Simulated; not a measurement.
A run: Nb with a change (Mo on a Nb site, symmetric start (arrangement A)); r2SCAN (PAW; 500 eV plane waves; without spin-orbit coupling).

Input:

Input:
```yaml
crystal:
  lattice:
    - [-3.3026938646, 3.3026938646, 3.3026938646]
    - [3.3026938646, -3.3026938646, 3.3026938646]
    - [4.9540407969, 4.9540407969, -1.6513469323]
  atoms:
    - { symbol: Mo, position: [0, 0, 0] }
    - { symbol: Nb, position: [0, 0.5, 0] }
    - { symbol: Nb, position: [0.5, 0, 0] }
    - { symbol: Nb, position: [0.5, 0.5, 0] }
    - { symbol: Nb, position: [0.3333333333, 0.3333333333, 0.3333333333] }
    - { symbol: Nb, position: [0.1666666667, 0.1666666667, 0.6666666667] }
    - { symbol: Nb, position: [0.3333333333, 0.8333333333, 0.3333333333] }
    - { symbol: Nb, position: [0.1666666667, 0.6666666667, 0.6666666667] }
    - { symbol: Nb, position: [0.8333333333, 0.3333333333, 0.3333333333] }
    - { symbol: Nb, position: [0.6666666667, 0.1666666667, 0.6666666667] }
    - { symbol: Nb, position: [0.8333333333, 0.8333333333, 0.3333333333] }
    - { symbol: Nb, position: [0.6666666667, 0.6666666667, 0.6666666667] }
basis: { ecutwfc: 500, ecutrho_ratio: 4, xc_grid: 4, fft_grid_basis: typed }
kpoints: { mp_grid: { grid: [7, 7, 5] } }
hamiltonian:
  xc: r2scan
  dispersion: none
  pseudopotentials: { kind: paw }
scf: { occupations: { method: fermi_dirac, width: 0.05 }, convergence: { dr2_threshold: 0.0000000012 } }
relax: { f_tol: 0.02, max_steps: 45 }
output: { forces: true, stress: true }
checkpoint: { write: state.ck, write_every: 1000 }
```

Output (explanatory and most iteration lines left out):

```
Relaxation: its limit of steps is 45 (relax.max_steps)
Pseudopotential: Mo, paw, valence charge 14
Pseudopotential: Nb, paw, valence charge 13
Crystal: 12 atoms, lattice volume = 216.150 Å³
Basis set: ecut = 500 eV, 5487 PW (Γ), exchange–correlation on 180×180×216 points (64 copies of the dense FFT grid, shifted against one another)
Bands: 95, of which v1, the nominal top of the filled ones, is band 79 counted from 1 (78 counted from 0)
Symmetry: 4 space group operations
Space group: C2/m (ITA 12), of the structure as read, at distance tolerance 6.0e-5 Å
k-points: 72 of 245
Functional: x = r2scan, c = r2scan; τ floored in thin density (d = 2e-4 eV/Å³)
SCF iter   1: F=—  HF=-55167.743433 eV  |F-HF|=—  |Δ(HF+E_count)|=         —  Δρ=1.02e-2  dr2=1.86e-1  dr2_τ=1.30e-1  ethr=1.77e-3  ⟨swp⟩=5.1  Hψ=22825  notcnv=0  defer=153
SCF iter   2: F=—  HF=-55167.723931 eV  |F-HF|=—  |Δ(HF+E_count)|=   1.95e-2  Δρ=5.64e-3  dr2=5.55e-2  dr2_τ=2.56e-3  ethr=1.19e-4  ⟨swp⟩=2.7  Hψ=12572  notcnv=0  defer=365
SCF 1 converged in 10 iterations: F = -55167.715340 eV  dr2 = 3.37e-10
relax step   1: F+E_penalty+E_count = -55167.71534043 eV  Δ(F+E_penalty+E_count) = +0.000e0 eV  max|allowed force component| = 2.996e-1 eV/Å  Δτ_max = 0.0000 Å  (10 SCF iters, accepted)
Crystal: 12 atoms, lattice volume = 216.150 Å³
SCF iter   1: F=—  HF=-55165.794567 eV  |F-HF|=—  |Δ(HF+E_count)|=         —  Δρ=1.67e-2  dr2=1.85e0  dr2_τ=6.82e0  ethr=1.20e-3  ⟨swp⟩=1.0  Hψ=23179  notcnv=0  defer=168
SCF iter   2: F=—  HF=-55167.615959 eV  |F-HF|=—  |Δ(HF+E_count)|=    1.82e0  Δρ=9.02e-3  dr2=2.19e-1  dr2_τ=7.49e-2  ethr=1.18e-3  ⟨swp⟩=2.5  Hψ=9855  notcnv=0  defer=173
SCF 2 converged in 13 iterations: F = -55167.638842 eV  dr2 = 4.30e-11
relax step   2: F+E_penalty+E_count = -55167.63884220 eV  Δ(F+E_penalty+E_count) = +7.650e-2 eV  max|allowed force component| = 5.391e-1 eV/Å  Δτ_max = 0.1395 Å  (13 SCF iters, rejected (line search))
Crystal: 12 atoms, lattice volume = 216.150 Å³
SCF iter   1: F=—  HF=-55166.472612 eV  |F-HF|=—  |Δ(HF+E_count)|=         —  Δρ=7.87e-3  dr2=2.37e-1  dr2_τ=2.87e0  ethr=1.52e-4  ⟨swp⟩=1.1  Hψ=21567  notcnv=0  defer=315
SCF iter   2: F=—  HF=-55167.747566 eV  |F-HF|=—  |Δ(HF+E_count)|=    1.27e0  Δρ=5.38e-3  dr2=7.01e-2  dr2_τ=1.06e-2  ethr=1.51e-4  ⟨swp⟩=2.6  Hψ=12968  notcnv=0  defer=315
SCF 3 converged in 11 iterations: F = -55167.762120 eV  dr2 = 1.07e-9
relax step   3: F+E_penalty+E_count = -55167.76212012 eV  Δ(F+E_penalty+E_count) = -4.678e-2 eV  max|allowed force component| = 5.654e-2 eV/Å  Δτ_max = 0.0680 Å  (11 SCF iters, accepted)
Crystal: 12 atoms, lattice volume = 216.150 Å³
SCF iter   1: F=—  HF=-55167.726498 eV  |F-HF|=—  |Δ(HF+E_count)|=         —  Δρ=1.70e-3  dr2=3.46e-2  dr2_τ=6.71e-2  ethr=3.42e-5  ⟨swp⟩=2.4  Hψ=11693  notcnv=0  defer=364
SCF iter   2: F=—  HF=-55167.763784 eV  |F-HF|=—  |Δ(HF+E_count)|=   3.73e-2  Δρ=7.96e-4  dr2=1.34e-3  dr2_τ=5.65e-4  ethr=2.20e-5  ⟨swp⟩=2.3  Hψ=11612  notcnv=0  defer=363
SCF 4 converged in 10 iterations: F = -55167.764154 eV  dr2 = 6.33e-10
relax step   4: F+E_penalty+E_count = -55167.76415379 eV  Δ(F+E_penalty+E_count) = -2.034e-3 eV  max|allowed force component| = 2.264e-2 eV/Å  Δτ_max = 0.0133 Å  (10 SCF iters, accepted)
Crystal: 12 atoms, lattice volume = 216.150 Å³
SCF iter   1: F=—  HF=-55167.761728 eV  |F-HF|=—  |Δ(HF+E_count)|=         —  Δρ=3.46e-4  dr2=9.88e-4  dr2_τ=4.58e-3  ethr=1.55e-5  ⟨swp⟩=2.0  Hψ=9198  notcnv=0  defer=364
SCF iter   2: F=—  HF=-55167.764367 eV  |F-HF|=—  |Δ(HF+E_count)|=   2.64e-3  Δρ=2.12e-4  dr2=7.15e-5  dr2_τ=2.16e-5  ethr=6.29e-7  ⟨swp⟩=2.0  Hψ=13376  notcnv=0  defer=364
SCF 5 converged in 8 iterations: F = -55167.764355 eV  dr2 = 4.19e-10
relax step   5: F+E_penalty+E_count = -55167.76435469 eV  Δ(F+E_penalty+E_count) = -2.009e-4 eV  max|allowed force component| = 3.428e-3 eV/Å  Δτ_max = 0.0038 Å  (8 SCF iters, accepted)
Crystal: 12 atoms, lattice volume = 216.150 Å³
[...]
E sigma→0 (E₀):  -55167.697673 eV
Entropy (-TS):   -0.133364 eV (-11.114 meV/atom)
Fermi energy:    17.694528 eV
--- Forces (eV/Å), atoms counted from 1 ---
  atom   1  Mo     0.00000000    -0.00000000     0.00000000
  atom   2  Nb     0.00000000     0.00000000     0.00000000
  atom   3  Nb     0.00000000    -0.00000000    -0.00000000
  atom   4  Nb     0.00000000     0.00000000    -0.00000000
  atom   5  Nb     0.00036656     0.00036656    -0.00096437
  atom   6  Nb    -0.00070857    -0.00070857    -0.00342480
  atom   7  Nb     0.00153686    -0.00147987    -0.00078895
  atom   8  Nb     0.00147987    -0.00153686     0.00078895
  atom   9  Nb    -0.00147987     0.00153686    -0.00078895
  atom  10  Nb    -0.00153686     0.00147987     0.00078895
  atom  11  Nb     0.00070857     0.00070857     0.00342480
  atom  12  Nb    -0.00036656    -0.00036656     0.00096437
--- Stress (GPa, compression-positive) ---
       -2.057505      -0.166499      -0.170559
       -0.166499      -2.057505      -0.170559
       -0.170559      -0.170559      -1.984613
  P = ⅓ Tr σ = -2.0332 GPa (-20.332 kbar)
--- Relaxed structure (5 steps of the walk, 4 accepted, 0 SCFs on fresh bases) ---
  atoms:
    - { symbol: Mo, position: [9.301213740401066e-20, -1.066903929046015e-19, 1.6413906600707765e-20] }
    - { symbol: Nb, position: [5.551115123125783e-17, 0.5, 0.0] }
    - { symbol: Nb, position: [0.5, 5.551115123125783e-17, 0.0] }
    - { symbol: Nb, position: [0.5000000000000001, 0.5000000000000001, 1.6413906600707765e-20] }
    - { symbol: Nb, position: [0.32695665444297367, 0.32695665444297367, 0.32568623756140436] }
    - { symbol: Nb, position: [0.16396840478167868, 0.16396840478167868, 0.6721977360105598] }
    - { symbol: Nb, position: [0.3348699868015899, 0.8321382262139372, 0.33424467954062415] }
    - { symbol: Nb, position: [0.16786177378606312, 0.6651300131984104, 0.665755320459376] }
    - { symbol: Nb, position: [0.8321382262139372, 0.3348699868015899, 0.33424467954062415] }
    - { symbol: Nb, position: [0.6651300131984104, 0.16786177378606312, 0.665755320459376] }
    - { symbol: Nb, position: [0.8360315952183215, 0.8360315952183215, 0.3278022639894403] }
    - { symbol: Nb, position: [0.6730433455570264, 0.6730433455570264, 0.6743137624385956] }
```

In so small a cell the defect repeats every few ångströms: this is an ordered compound, not a dilute defect. The defect started on the symmetric site and kept its symmetry, so it may sit on a saddle. The final runs are not spin-polarised. The cell was made from Nb in the bcc (W type) structure (space group Im-3m, No. 229) by this change: Mo on a Nb site. The defect cell is not spin-polarised.
